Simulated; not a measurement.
ZrCl2 (R3m, No. 160), treated with PBE (PAW).

Run with plane-wave cutoff 500 eV, 14×14×14 k mesh, Fermi–Dirac smearing 0.05 eV, scalar-relativistic PAW data made under PBE.

Cell (relaxed at this level):

```xyz
3
Lattice="1.7067 0.9854 7.4860 -1.7067 0.9854 7.4860 0.0000 -1.9708 7.4860" Properties=species:S:1:pos:R:3 pbc="T T T"
Zr     0.0000     0.0000     0.0017
Cl     0.0000     0.0000     9.1993
Cl     0.0000     0.0000     5.7762
```

Q: Give the computed band gap.

A: 
- band gap = 0.99 eV (on the SCF k mesh)

Note: the volume lies 18 % above that of the published cell; the cell has widely spaced layers and the level no dispersion term, so their spacing and the moduli can rest on weak binding.

Spin–orbit coupling is not included.

The program is a code for electronic structure.
